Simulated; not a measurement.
Amorphous silicon nitride (Si30N40), 70 atoms at 2.74 g/cm³, one PBE-relaxed geometry, zone centre. Methods: PBE, scalar-relativistic without spin-orbit coupling; r2SCAN, scalar-relativistic without spin-orbit coupling; HSE06, scalar-relativistic without spin-orbit coupling. Plane waves to 420 eV (r2SCAN 500 eV); exact exchange is cut at the cell's faces. At PBE the levels at the filled edge of the gap are localised (band-tail or defect states). The higher rungs were started with moments on some atoms, which died out.

The cell was made by melting and quenching with the CHGNet potential and then relaxed with DFT. N atoms were pushed apart under 1.9 Å during the dynamics, to hinder bonds among them. The hot cell started wider than the set density and was brought back towards it in steps. It is the lowest in DFT energy of 2 quenches. It is a model cell: composition and starting density were chosen by hand, and all elements were melted together. No dispersion term was used. A short ab initio anneal came between quench and relaxation. Its density started from a set value of 2.74 and ended at 2.74 g/cm³. The simulated quench (nominally 150 K/ps over its main leg) is rapid and tends to freeze in more defects than a deposited or slowly cooled glass has. A cell of this size samples the disorder only roughly. The volume was held where the preparation left it, at a PBE pressure of -1.6 GPa (tension). Stress components on the final sampling reach 3.8 GPa.

The relaxation ran on the zone centre alone. At PBE the level gap is 2.59 eV on a 2×2×2 Γ-centred mesh, and the spacing at the zone centre alone 2.64 eV.

What zone-centre spacing does r2SCAN give, roughly?

3.09 eV (+0.44 eV against PBE).

What zone-centre spacing does HSE06 give, roughly?

4.02 eV (+1.38 eV against PBE).

The highest filled and the lowest empty state spread over these numbers of atoms (participation numbers): PBE: 6.7 and 44.2; r2SCAN: 6.7 and 43.8; HSE06: 8.1 and 42.5.
